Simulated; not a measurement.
# Input and output of a self-consistent single point for Ba2FeTeO6 (Fm-3m, 10 atoms in the cell) (unnamed code)

Level of theory: PBE+U (plane waves, PAW; the unnamed code).

This input was run:

Unnamed-code input:
```yaml
crystal:
  lattice:
    - [0.00000000, 4.13303300, 4.13303300]
    - [4.13303300, 0.00000000, 4.13303300]
    - [4.13303300, 4.13303300, 0.00000000]
  atoms:
    - { symbol: Ba, position: [0.25000000, 0.25000000, 0.25000000] }
    - { symbol: Ba, position: [0.75000000, 0.75000000, 0.75000000] }
    - { symbol: Fe, position: [0.50000000, 0.50000000, 0.50000000], spin: 4.0 }
    - { symbol: Te, position: [0.00000000, 0.00000000, 0.00000000] }
    - { symbol: O, position: [0.74910000, 0.25090000, 0.25090000] }
    - { symbol: O, position: [0.25090000, 0.74910000, 0.74910000] }
    - { symbol: O, position: [0.25090000, 0.74910000, 0.25090000] }
    - { symbol: O, position: [0.74910000, 0.25090000, 0.74910000] }
    - { symbol: O, position: [0.25090000, 0.25090000, 0.74910000] }
    - { symbol: O, position: [0.74910000, 0.74910000, 0.25090000] }
kpoints:
  mp_grid: { grid: [5, 5, 5] }
hamiltonian:
  xc: pbe
  pseudopotentials: { kind: paw }
  hubbard: { sites: [{ species: Fe, l: d, u_eff: 5.3 }] }
magnetization:
  spin_polarized: true
scf:
  occupations: { method: methfessel_paxton, width: 0.1 }
output:
  forces: true
  eigenvalues: true
  stress: true
```

Log, with long lists cut:

```
WARN basis.ecutwfc = 420 eV, the default
WARN dft: RAYON_NUM_THREADS=1 ignored (pool sized by the plan → 1); use --threads N
Ba: projections on atomic orbitals take those of the free atom [Kr 4d10] 5s2 5p6 6s2, of charge +0.00 (hamiltonian.pseudopotentials.projection_atoms) …
Fe: projections on atomic orbitals take those of the free atom [Ne] 3s2 3p6 3d6 4s2, of charge +0.00 (hamiltonian.pseudopotentials.projection_atoms) …
Te: projections on atomic orbitals take those of the free atom [Kr] 4d10 5s2 5p4, of charge +0.00 (hamiltonian.pseudopotentials.projection_atoms) …
O: projections on atomic orbitals take those of the free atom [He] 2s2 2p4, of charge +0.00 (hamiltonian.pseudopotentials.projection_atoms) …
Pseudopotentials: kind: paw
Pseudopotential: Ba, paw, valence charge 10
Pseudopotential: Fe, paw, valence charge 16
Pseudopotential: Te, paw, valence charge 16
Pseudopotential: O, paw, valence charge 6
Crystal: 10 atoms, lattice volume = 141.201 Å³
Basis set: ecut = 420 eV, 2733 PW (Γ), exchange–correlation on 80×80×80 points (8 copies of the dense FFT grid, shifted against one another)
Bands: 56, of which v1, the nominal top of the filled ones, is band 44 counted from 1 (43 counted from 0)
Symmetry: 48 space group operations
Space group: Fm-3m (ITA 225), of the structure as read, at distance tolerance 5.2e-5 Å
Magnetic group: BNS 225.116 (UNI 1618), of the structure as read, at distance tolerance 5.2e-5 Å
k-points: 10 of 125
Initial density: superposition of atomic densities (chi_scale 0.1, normalization cell, long waves kept (reshape's long-wave potential 0.00 eV rms))
Starting moments: Σ|m| = 4 μB on 1 of 10 sites
Initial wavefunctions: pseudopotential atomic-orbital guess
Eigensolver: davidson
Functional: x = pbe(κ = 0.804, μ = 0.2195149727645171), c = pbe(β = 0.06672455060314922)
SCF iter   1: F=—  HF=-26768.953258 eV  |F-HF|=—  |Δ(HF+E_count)|=         —  Δρ=4.31e-2 (↑4.31e-2 ↓4.25e-2)  dr2=1.49e1  dr2_m=8.65e-2  M=4.022 μB ∫|m|=4.046 μB  β_m=0.30  ethr=3.10e-3  ⟨swp⟩=10.9  Hψ=5536  notcnv=0
all-band conjugate gradients solve this SCF's bands
preconditioner: auto → Kerker (q_TF=auto, 2.522 Å⁻¹)
spin=Collinear: Kerker preconditioning applied to the charge; magnetization (m = ρ↑ − ρ↓) channel mixes plain (no charge-response kernel on spin).
SCF iter   2: F=—  HF=-26767.621571 eV  |F-HF|=—  |Δ(HF+E_count)|=    1.33e0  Δρ=4.00e-2 (↑2.48e-2 ↓4.00e-2)  dr2=5.62e0  dr2_m=7.25e-1  M=4.256 μB ∫|m|=4.651 μB  β_m=1.00  ethr=3.10e-3  ⟨swp⟩=3.6  Hψ=2477  notcnv=0  defer=84
preconditioner: auto → Resta (q_TF=auto, 2.522 Å⁻¹)
   [... lines left out ...]
Mixer restart at iter 17: flushing history
iteration 17: the input's own smearing fills from here on; a Gaussian of 0.1 eV has filled iterations ahead of it
SCF iter  18: F=—  HF=-26765.983231 eV  |F-HF|=—  |Δ(HF+E_count)|=   8.10e-6  S|Δr|=    0.00e0  Δρ=4.86e-5 (↑4.86e-5 ↓4.79e-5)  dr2=6.77e-6  dr2_m=9.91e-7  M=4.241 μB ∫|m|=4.540 μB  β_m=0.83  ethr=4.65e-9  ⟨swp⟩=2.5  Hψ=1892  notcnv=0  defer=78
SCF iter  19: F=—  HF=-26765.983233 eV  |F-HF|=—  |Δ(HF+E_count)|=   1.68e-6  S|Δr|=    0.00e0  Δρ=7.97e-5 (↑2.88e-5 ↓7.97e-5)  dr2=1.29e-5  dr2_m=1.28e-6  M=4.241 μB ∫|m|=4.539 μB  β_m=0.63  ethr=4.65e-9  ⟨swp⟩=2.3  Hψ=1883  notcnv=0  defer=78
SCF iter  20: F=-26765.983231 eV  HF=-26765.983231 eV  |F-HF|=1.75e-9  |Δ(HF+E_count)|=   2.09e-6  S|Δr|=    0.00e0  Δρ=6.18e-6 (↑4.27e-6 ↓6.18e-6)  dr2=2.76e-8  dr2_m=2.99e-8  M=4.242 μB ∫|m|=4.539 μB  ethr=1.14e-10  ⟨swp⟩=12.8  Hψ=7381  notcnv=0
SCF 1 converged in 20 iterations: F = -26765.983231 eV  dr2 = 2.76e-8
the last iteration of the SCF fills more bands at one k-point than at another: 46 at σ=↑ k=2 and 47 at σ=↑ k=0 …
Stability not checked (fill_not_monotonic)
SCF converged after 20 iterations
Magnetization: 4.2415 μB (46.1208 up, 41.8792 down)
Absolute magnetization: 4.5362 μB (∫|ρ↑−ρ↓|, with the PAW one-centre terms)
Spin contamination: 0.2539 ħ² per cell (⟨S²⟩ above its minimum at these occupations)
Per-site moments (μB) at R_I (Å): [(0.0010547124192781469, 1.205533366140833), (0.001054712419278414, 1.2055333661408327), (3.7981589929134625, 0.8493692792474999), (-0.041531705354219864, 0.8555068332525001), (0.023658252749324517, [...]
Free energy (F): -26765.983231 eV
Harris-Foulkes:  -26765.983231 eV  (|F-HF|=1.75e-9)
Internal energy: -26765.982954 eV  (E = F + TS)
E sigma→0 (E₀):  -26765.983161 eV
Entropy (-TS):   -0.000277 eV (-0.028 meV/atom)
Fermi energy:    11.233177 eV
--- Per-component energies (eV) ---
  E_band       = -547.514352
  E_kinetic    = 1907.233459
  E_local      = -6694.917170  (includes V_loc(G=0)·N_el)
  E_nonlocal   = 317.665205
  E_hartree    = 2996.318281
  E_xc         = -1022.515346
  E_vxc        = -1094.188730  (∫ρ·V_xc dr)
  E_hubbard    = 1.888325  (on-site DFT+U / exact-exchange correction)
  E_vhub       = -11.809673  (the Hubbard potential's part of the band-sum identity)
  E_paw        = -17429.479035  (= ΣΔE_a)
  E_vpaw       = -964.136963  (= ΣTr[D̂ρ^β])
  E_aug_tail   = 0.014871  (compensation charges beyond the density's cutoff)
  E_ewald      = -6842.191544
  E_smearing   = -0.000277  (= −TS)
  E_closure    = 0.000000  (closes the sum)
  Σ components = -26765.983231   (vs F -26765.983231, Δ=0.00e0)
--- Forces (eV/Å), atoms counted from 1 ---
   [... lines left out ...]
        0.196042      -0.000000      -0.000000
        0.000000       0.196042      -0.000000
       -0.000000       0.000000       0.196042
  P = ⅓ Tr σ = 0.1960 GPa (1.960 kbar)
  The stress holds the Pulay correction. Without it, at fixed plane waves, as pw.x and ABINIT print it: P = -0.3109 GPa
--- Band table (eV; the first three rows and the last of 20) ---
  k-point 0 ↑: bands = ["-80.5123", "-46.4846", "-46.4846", "-46.4846", "-27.5152", "-27.5152", "-27.4900", "-27.4900", "-27.4900", "-15.0506", "-14.8697", "-8.2326", "-6.7586", "-6.7586", "-6.7586", "-6.2575", "-6.2575", "-0.7553", "-0.7553", [...]
  k-point 1 ↑: bands = ["-80.5123", "-46.4846", "-46.4846", "-46.4846", "-27.5152", "-27.5152", "-27.4900", "-27.4900", "-27.4900", "-15.0287", "-14.8832", "-8.2171", "-6.9218", "-6.7727", "-6.7727", "-6.2596", "-6.2596", "-0.6589", "-0.6589", [...]
  k-point 2 ↑: bands = ["-80.5123", "-46.4846", "-46.4846", "-46.4846", "-27.5151", "-27.5151", "-27.4900", "-27.4900", "-27.4900", "-14.9766", "-14.9215", "-8.1745", "-7.1881", "-6.7949", "-6.7949", "-6.2634", "-6.2634", "-0.4480", "-0.4480", [...]
  k-point 9 ↓: bands = ["-75.7394", "-41.8218", "-41.8218", "-41.8218", "-27.5354", "-27.5354", "-27.5198", "-27.5198", "-27.5198", "-14.9567", "-14.9268", "-8.1655", "-7.0769", "-6.7813", "-6.7111", "-6.3279", "-6.1444", "-0.2672", "-0.2630", [...]
Occupation matrices written to occupation_matrices
```

The run converged in 20 iterations.

The starting cell was generated: these elements placed on a structure prototype, without a prior relaxation; it need not be a known phase or ordering of this composition. Spin-orbit coupling is off. With one magnetic atom in the cell only a parallel order is possible. The state found is metallic, with a moment that isn't a whole number. The run kept the full cubic symmetry, which shares the sixth d electron of high-spin Fe(II) among three equal t2g orbitals. States of lower symmetry, with that electron in one orbital, were not tried and may lie lower and open a gap. The unnamed code's pressure includes its estimate of the finite-basis (Pulay) stress. Without the estimate this run gives -0.31 GPa.

These are the values that this program gave, and no reference: magnets with a U can end in a higher state.
